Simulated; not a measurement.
Start of a relaxation of (Li,Ag)Br alloy cell AgLiBr2 (rock salt start), prepared with a machine-learned potential:

```
CELL_PARAMETERS angstrom
      0.00014     5.68145     5.68076
      5.68090     0.00000     5.68090
      5.68076     5.68145     0.00014
ATOMIC_POSITIONS crystal
  Ag 0.00000 0.00000 0.00000
  Li 0.00000 0.00000 0.50000
  Li 0.00000 0.50000 0.00000
  Ag 0.00000 0.50000 0.50000
  Li 0.50000 0.00000 0.00000
  Li 0.50000 0.00000 0.50000
  Ag 0.50000 0.50000 0.00000
  Ag 0.50000 0.50000 0.50000
  Br 0.25000 0.23849 0.25000
  Br 0.25582 0.24418 0.75582
  Br 0.25000 0.76215 0.25000
  Br 0.24418 0.75582 0.74418
  Br 0.75582 0.24418 0.25582
  Br 0.75000 0.23785 0.75000
  Br 0.74418 0.75582 0.24418
  Br 0.75000 0.76151 0.75000
```

All values below come from PBE (plane waves to 420 eV, PAW). No spin–orbit coupling. Its k-point mesh 4×4×4, Fermi–Dirac width 0.01 eV.

Held fixed: nothing of the cell; free forces relaxed under 0.03 eV/Å.

**Question.** What does it relax into, and how much energy is released?

**Answer.** The energy falls by 0.022 eV, and the end has space group Imma, which the start had and the run cannot lower.

```
CELL_PARAMETERS angstrom
     -0.00199     5.72739     5.72808
      5.72610     0.00000     5.72610
      5.72808     5.72739    -0.00199
ATOMIC_POSITIONS crystal
  Ag 0.00000 0.00000 0.00000
  Li 0.00000 0.00000 0.50000
  Li 0.00000 0.50000 0.00000
  Ag 0.00000 0.50000 0.50000
  Li 0.50000 0.00000 0.00000
  Li 0.50000 0.00000 0.50000
  Ag 0.50000 0.50000 0.00000
  Ag 0.50000 0.50000 0.50000
  Br 0.25000 0.24002 0.25000
  Br 0.25478 0.24522 0.75478
  Br 0.25000 0.75950 0.25000
  Br 0.24522 0.75478 0.74522
  Br 0.75478 0.24522 0.25478
  Br 0.75000 0.24050 0.75000
  Br 0.74522 0.75478 0.24522
  Br 0.75000 0.75998 0.75000
```
